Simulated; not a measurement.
Consider a (0001) superlattice of 6 layers of ZnO and 6 of CdO (both in the wurtzite type), in-plane lattice that of ZnO strained by +2 %; the cell holds Zn6O12Cd6 (CdO held in this type, which need not be the stable form).

Computed with PBE (plane waves to 420 eV, PAW). Scalar-relativistic, without spin–orbit coupling; PBE gaps are too small against experiment. Its k-point mesh 12×12×1, Fermi–Dirac width 0.01 eV.

Q: Predict its period and gap.

A: The period comes out as 34.82 Å and the in-plane lattice vector is 3.345 Å. The strain of bulk ZnO held on this lattice, in plane and along the normal comes out as +2.00 %, then -1.89 % and the strain of bulk CdO held on this lattice, in plane and along the normal comes out as -8.85 %, then +10.08 %. The superlattice has no PBE gap: its bands overlap, by about 0.03 eV on the mesh. The slopes below are for an electron, along the normal in the direction from cation to anion on the bonds parallel to it. The slope of the mean potential energy in ZnO is +8.2 MV/cm × e. The slope of the mean potential energy in CdO is -5.7 MV/cm × e.
